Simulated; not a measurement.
## WF6 adsorbed on different surfaces

Calculation: PBE-D3(BJ) (plane waves to 420 eV, PAW). Energies are static, against the free molecule and the relaxed surface, one molecule a surface cell, each from one prepared geometry; negative means bound. Cells are small and meshes coarse, so shifts of a tenth of an eV are possible. Spin was allowed only where an open shell was expected (on metallic slabs mostly not); no spin-orbit coupling or Hubbard U.

```json
[
 {"surface": "C(111):H with two neighbouring bare sites", "adsorption energy (eV)": "-0.62", "of which D3 dispersion (eV)": "-0.40"},
 {"surface": "alpha-Al2O3(0001), fully hydroxylated", "adsorption energy (eV)": "-0.36", "of which D3 dispersion (eV)": "-0.34"},
 {"surface": "Si(111):H with two SH", "adsorption energy (eV)": "-0.29", "of which D3 dispersion (eV)": "-0.30"},
 {"surface": "Si(100) with buckled dimers", "adsorption energy (eV)": "-0.47", "of which D3 dispersion (eV)": "-0.40"},
 {"surface": "Si(111):H with one SH", "adsorption energy (eV)": "-0.31", "of which D3 dispersion (eV)": "-0.30"}
]
```

Q: How strongly does each surface hold the molecule without the dispersion term, and by what factor does the residence time at 573 K on the strongest binder exceed that on the weakest, for equal prefactors?

A: Without dispersion (total less D3 part): C(111):H with two neighbouring bare sites -0.22 eV; Si(100) with buckled dimers -0.07 eV; alpha-Al2O3(0001), fully hydroxylated -0.02 eV; Si(111):H with one SH -0.01 eV; Si(111):H with two SH 0.01 eV. Residence times go as exp(-E_ads / kT) with kT = 0.0494 eV, so the ratio is exp((0.62 - 0.29) / 0.0494) = about 10^2.9, for C(111):H with two neighbouring bare sites over Si(111):H with two SH.
